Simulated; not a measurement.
Start from FeO in the rock salt structure (space group Fm-3m, No. 225; a = 4.311 Å; ferromagnetic; relaxed with 0.1 eV smearing). Axes: x, y, z lie along the cube axes.

Computed with PBE, without spin-orbit coupling.

Modification: biaxial strain −0.25 %, plane normal [111], relaxed out of plane (Cartesian); in-plane vectors clamped, the third vector and the atoms free.

### Question
Predict the new out-of-plane strain.

### Answer
The out-of-plane strain amounts to +0.36 %.

### Question
What does the calculation give for the in-plane stress after the change?

### Answer
The mean in-plane stress (compression positive) comes out as +0.4 GPa.

Whether these cells are dynamically stable was not tested. No Hubbard U is applied and the magnetic state is the run's own (FeO ferromagnetic); small cells can't hold the antiferromagnetic order that many such compounds have, so gaps and moments can be off. In its common phase, real FeO is an antiferromagnetic insulator at low temperature.
